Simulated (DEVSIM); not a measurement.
Device: Schottky contact on n-type In0.49Ga0.51P, at 300 K.

```tsv
layer (left to right)	material	thickness (μm)	Nd (cm⁻³)	τn (s)	τp (s)
1	In0.49Ga0.51P	19.0	1e15	1.8e-8	1.8e-8
```

Left contact: Schottky, work function 5.36 eV, emission velocity 3.6e6 cm/s. Right contact: ohmic. Voltage is applied to the left contact. Recombination: SRH at mid-gap, radiative, Auger. Mobility is μmin + (μ − μmin)/(1 + (N/Nref)^α).

The device is made up for the run: typed textbook-type constants, with dimensions and the other settings drawn at random. Values at 300 K; Nc and Nv go as T^1.5, mobilities as T to minus their exponent, the gap by Varshni's rule with the affinity fixed.

```csv
parameter,In0.49Ga0.51P
gap (eV),1.89
affinity (eV),4
permittivity,11.8
Nc (cm⁻³),9e17
Nv (cm⁻³),1.3e19
μn (cm²/Vs),1500
μp (cm²/Vs),80
"μn,min",400
"μp,min",15
"Nref,n",2e16
"Nref,p",1.5e17
αn,0.7
αp,0.8
T exponent of μn,1.66
T exponent of μp,2
B (cm³/s),1e-10
Cn (cm⁶/s),3e-30
Cp (cm⁶/s),3e-30
Varshni α (eV/K),0.0005
Varshni β (K),250
```

DEVSIM, 1D drift-diffusion, Boltzmann statistics, complete ionisation; no tunnelling, impact ionisation, image-force lowering or self-heating. Metal contacts follow the ideal Schottky-Mott rule: no Fermi-level pinning, no interface dipoles.

Base results: largest field in the device at zero bias (V/cm) 19000; potential step across the device at zero bias (V) 1.184; dark forward voltage at 1 A/cm² (V) 1.040.

Question: What follows from this one change: temperature 300 → 450 K?

Answer: largest field in the device at zero bias little changed (18000 V/cm); potential step across the device at zero bias 1.184 → 1.073 V; dark forward voltage at 1 A/cm² 1.040 → 0.865 V.

Question: What follows from this one change: thickness of layer 1 19 → 95 μm?

Answer: largest field in the device at zero bias little changed (19000 V/cm); potential step across the device at zero bias little changed (1.184 V); dark forward voltage at 1 A/cm² 1.040 → 1.075 V.

Question: What follows from this one change: metal work function 5.36 → 5.51 eV?

Answer: largest field in the device at zero bias little changed (20000 V/cm); potential step across the device at zero bias 1.184 → 1.334 V; dark forward voltage at 1 A/cm² 1.040 → 1.190 V.

Question: What follows from this one change: doping Nd of layer 1 1e+15 → 3e+13 cm^-3?

Answer: largest field in the device at zero bias 19000 → 3100 V/cm; potential step across the device at zero bias 1.184 → 1.093 V; dark forward voltage at 1 A/cm² 1.040 → 1.331 V.
